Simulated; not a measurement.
## BP, response to strain

Consider BP in the zinc blende structure (space group F-43m, No. 216; a = 4.5484 Å). Axes: x, y, z lie along the cube axes.

Strains are applied to the cell and any free atomic positions relax.

The values are results of PBE, no spin-orbit coupling, not measurements.

```csv
case,smallest direct gap,band gap,gap character,electron mass
base,3.39 eV,1.25 eV,–,"1.3 mₑ along k, 0.23 mₑ across (off the special points)"
uniaxial strain ε_zz = −3.00 %,3.14 eV,0.75 eV,"indirect, Γ → k = (0.417, 0.417, 0) in the run's primitive reciprocal basis","1.2 mₑ along k, 0.23 mₑ across (off the special points)"
uniaxial strain ε_zz = −2.00 %,3.22 eV,0.92 eV,"indirect, Γ → k = (0.417, 0.417, 0) in the run's primitive reciprocal basis","1.2 mₑ along k, 0.23 mₑ across (off the special points)"
uniaxial strain ε_zz = −1.50 %,3.26 eV,1.00 eV,"indirect, Γ → k = (0.417, 0.417, 0) in the run's primitive reciprocal basis","1.2 mₑ along k, 0.23 mₑ across (off the special points)"
uniaxial strain ε_zz = −1.00 %,3.31 eV,1.08 eV,"indirect, Γ → k = (0.417, 0.417, 0) in the run's primitive reciprocal basis","1.3 mₑ along k, 0.23 mₑ across (off the special points)"
uniaxial strain ε_zz = −0.50 %,3.35 eV,1.17 eV,"indirect, Γ → k = (0.417, 0.417, 0) in the run's primitive reciprocal basis","1.3 mₑ along k, 0.23 mₑ across (off the special points)"
uniaxial strain ε_zz = +1.50 %,3.30 eV,1.16 eV,"indirect, Γ → k = (0, 0.417, 0.417) in the run's primitive reciprocal basis","1.2 mₑ along k, 0.23 mₑ across (off the special points)"
uniaxial strain ε_zz = +2.00 %,3.27 eV,1.13 eV,"indirect, Γ → k = (0, 0.417, 0.417) in the run's primitive reciprocal basis","1.2 mₑ along k, 0.23 mₑ across (off the special points)"
uniaxial strain ε_zz = +2.50 %,3.23 eV,1.10 eV,"indirect, Γ → k = (0, 0.417, 0.417) in the run's primitive reciprocal basis","1.2 mₑ along k, 0.23 mₑ across (off the special points)"
uniaxial strain ε_zz = +3.00 %,3.20 eV,1.07 eV,"indirect, Γ → k = (0, 0.417, 0.417) in the run's primitive reciprocal basis","1.3 mₑ along k, 0.23 mₑ across (off the special points)"
```

Masses are band curvatures over ±0.01 Å⁻¹ around the edge. Along k means along the line from Γ to the band edge. Stability against distortions was not tested. Labels are those of the standard path for the cell's own space group.
